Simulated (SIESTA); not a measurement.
SIESTA run on BiIO (P4/nmm, 6 atoms in the cell): relaxation of cell and atoms.

Method: GGA PBEsol, numerical atomic orbitals DZP, PseudoDojo PBEsol standard norm-conserving potentials (rewritten from UPF to PSML) (SIESTA).

```
BiIO
1.0
    4.07789     0.00000     0.00000
    0.00000     4.07789     0.00000
    0.00000     0.00000     9.78155
Bi I O
2 2 2
Cartesian
  0.00000   2.03894   8.54213
  2.03894   0.00000   1.23942
  2.03894   0.00000   6.65625
  0.00000   2.03894   3.12530
  0.00000   0.00000   0.00000
  2.03894   2.03894   0.00000
```

Reference input (self-consistent single point, DFT, GGA PBEsol, numerical atomic orbitals DZP, PseudoDojo PBEsol standard norm-conserving potentials (rewritten from UPF to PSML)): XC.functional = GGA; XC.authors = PBEsol; potentials = PseudoDojo PBEsol standard; PAO.BasisSize = DZP; PAO.EnergyShift = 0.005 Ry; MeshCutoff = 350 Ry; kgrid.MonkhorstPack = 5 5 3; OccupationFunction = FD; ElectronicTemperature = 10 K; MaxSCFIterations = 150; SCF.Mixer.Method = Pulay; SCF.Mixer.Weight = 0.25. This run's input differs from it in these lines:

```diff
@@ -46,2 +46,7 @@
 Diag.ParallelOverK           true
+MD.TypeOfRun                 Broyden
+MD.Steps                     40
+MD.MaxForceTol               0.02 eV/Ang
+MD.VariableCell              true
+MD.MaxStressTol              0.05 GPa
 WriteForces                  true
```

Output (repeated stretches shortened):

```
        iscf     Eharris(eV)        E_KS(eV)     FreeEng(eV)     dDmax    Ef(eV) dHmax(eV)
   scf:    1    -6027.836549    -6039.599640    -6039.599640  0.779358 -5.493793 10.586563
   scf:    2    -6047.613540    -6046.035585    -6046.035585  0.163950 -4.566558  3.420413
   scf:    3    -6046.558021    -6046.488392    -6046.488392  0.072880 -5.115841  1.260938
   scf:    4    -6046.598232    -6046.569954    -6046.569954  0.026911 -4.581839  0.669692
   scf:    5    -6046.593005    -6046.588364    -6046.588364  0.028282 -4.900352  0.208869
   [... 3 lines left out ...]
   scf:    9    -6046.591520    -6046.591511    -6046.591511  0.000520 -4.086320  0.000920
   scf:   10    -6046.591511    -6046.591511    -6046.591511  0.000012 -4.086296  0.000094
   scf:   11    -6046.591511    -6046.591511    -6046.591511  0.000023 -4.086328  0.000038
   scf:   12    -6046.591511    -6046.591511    -6046.591511  0.000004 -4.086316  0.000004
SCF Convergence by DM+H criterion
max |DM_out - DM_in|         :     0.0000042238
max |H_out - H_in|      (eV) :     0.0000035368
SCF cycle converged after 12 iterations

Using DM_out to compute the final energy and forces

siesta: E_KS(eV) =            -6046.5915

siesta: E_KS - E_eggbox =     -6046.5915

siesta: Atomic forces (eV/Ang):
     1   -0.000000   -0.000000    0.060335
     2   -0.000000    0.000000   -0.060335
     3   -0.000000    0.000000    0.252963
     4    0.000000   -0.000000   -0.252963
     5    0.000000   -0.000000    0.000000
     6   -0.000000   -0.000000    0.000000
   Tot   -0.000000    0.000000    0.000000
   Max    0.252963
   Res    0.086686    sqrt( Sum f_i^2 / 3N )
   Max    0.252963    constrained

   [... lines left out ...]
siesta: Pressure (static):        -34.97138759  kBar
siesta: Pressure (total):        -34.97138759  kBar
No target stress found, assuming hydrostatic MD.TargetPressure.
Target stress (kBar)
outcell: Cell volume (Ang**3)        :    144.3581
        iscf     Eharris(eV)        E_KS(eV)     FreeEng(eV)     dDmax    Ef(eV) dHmax(eV)
siesta: Pressure (static):          0.09452436  kBar
siesta: Pressure (total):          0.09452436  kBar
outcell: Cell volume (Ang**3)        :    144.3581
siesta: FreeEng =     -6046.745169
   [... lines left out ...]
              0.006   0.006   0.004   0.006   0.008

mulliken: Qtot =       56.000

Mulliken Atomic Populations:
Atom #   charge [q] valence [e]  Species
     1     0.605787   14.394213  Bi
     2     0.605787   14.394213  Bi
     3     0.042471    6.957529  I
     4     0.042471    6.957529  I
     5    -0.648258    6.648258  O
     6    -0.648258    6.648258  O
 Total     0.000000
```

The run converged. 

Summary of the result:
Free energy E − TS: -6046.7452 eV
Top of the valence band (on the code's own zero): -5.26 eV
Gap on the k-point mesh: 1.49 eV
Pressure: 0.01 GPa
Largest force (vector length): 0.004 eV/Å
Final cell: a = b = 4.004 Å, c = 9.004 Å, α = β = γ = 90.00°
Final volume per atom: 24.06 Å³
Relaxation steps: 19

The starting cell comes from a database of computed structures (which also holds hypothetical and non-ambient phases and stackings), without a prior relaxation at this level. Its lattice was rescaled by a random factor within 2.5 % of one. Spin-orbit coupling is off. Values carry the incompleteness of an atom-centred basis.

Cost on one core of a shared machine: roughly 10 min.
